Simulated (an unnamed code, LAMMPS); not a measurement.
## Amorphous carbon, 1000 atoms, cooled at 50 K/ps under 10 GPa

Cell 20.21 × 20.21 × 20.21 Å, C1000, 1000 atoms. Prepared with Erhart-Albe potential (SiC_Erhart-Albe.tersoff) (LAMMPS): heated to 4700 K at 1.8 g/cm3, cooled to 500 K at 50 K/ps under 10 GPa, released and minimised. 

That structure was relaxed on with PBE, support functions at accuracy medium on the grid of 420 eV run with the unnamed code. Basis: localised support functions (accuracy medium) on a full density matrix. k-points: zone centre alone; occupations: Fermi-Dirac, 0.050 eV; spin polarisation not allowed. Scalar-relativistic, no spin-orbit coupling.

The relaxation was stopped after a set number of steps, with force components up to 1.335 eV/Å left.

### Question
What does DFT change in the classical structure?

### Answer
The energy falls by 164.5 meV an atom over 16 steps; atoms move by 0.287 Å root mean square, 1.09 Å at most.
| quantity | classical minimum | after DFT steps |
|---|---|---|
| 2-fold atoms (%) | 1.6 | 2.4 |
| 3-fold atoms (%) | 88.8 | 82.8 |
| 4-fold atoms (%) | 9.6 | 14.8 |
| spread of bond angles (°) | 6.2 | 11.2 |
| energy over the crystal(s), each by its own level (eV/atom) | 0.294 | 0.707 |
